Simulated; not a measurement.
zincblende ZnSe (F-43m) under hydrostatic pressure

Cell and atoms are relaxed with r2SCAN to each stress (compression positive); bands and masses by r2SCAN with spin-orbit coupling, rigid bands (plane waves, PAW).

ZnSe is taken in the cubic space group F-43m (No. 216), the zinc blende structure, Pearson symbol cF8. Cell: a = 5.665 Å, b = 5.665 Å, c = 5.665 Å, α = 90.00°, β = 90.00°, γ = 90.00°. Zn on 4a is surrounded by 4 Se at 2.453 Å (tetrahedral). Se on 4c is coordinated by 4 Zn at 2.453 Å (tetrahedral). (Neighbours: up to the widest gap in distance over summed covalent radii, below 1.35, at either atom; cation-cation and far metal-metal contacts left out.)
(The calculation used a cell of 2 atoms; values per cell refer to that cell.)

```csv
stress (GPa),ln(V/V₀) (%),gap (eV),mean mₑ*
-2.00,3.29,1.609,0.128
0,0,1.750,0.133
2.00,-2.86,1.872,0.137
5.00,-6.61,2.039,0.143
10.00,-11.79,2.273,0.150
```

 Masses are conductivity masses at 300 K in electron masses, harmonic means over x, y and z.

Estimate the bulk modulus from the two loads next to zero.

B ≈ −Δp/Δln V = 4.00 GPa/6.15 % = 65 GPa (r2SCAN), a mean over this interval.

How fast does the gap move on either side of zero load?

Under tension, (1.609 − 1.750) eV over -2.00 GPa = 70 meV/GPa, or about -4.3 eV per unit ln V; under compression, (1.872 − 1.750) eV over 2.00 GPa = 61 meV/GPa, or about -4.3 eV per unit ln V. The two slopes part by 9 meV/GPa, and the rows at 5 and 10 GPa carry the fall on: the gap opens more slowly per GPa as pressure rises. Per unit ln V the two sides agree, so near zero load the difference comes from the crystal stiffening under compression.

Masses are those of dilute carriers in rigid bands with one relaxation time, without polarons. Third decimals of gaps are kept for the arithmetic. Every relaxation keeps the zincblende phase (space group F-43m under this load), so a transition, a distortion that breaks the symmetry or fracture can't show.
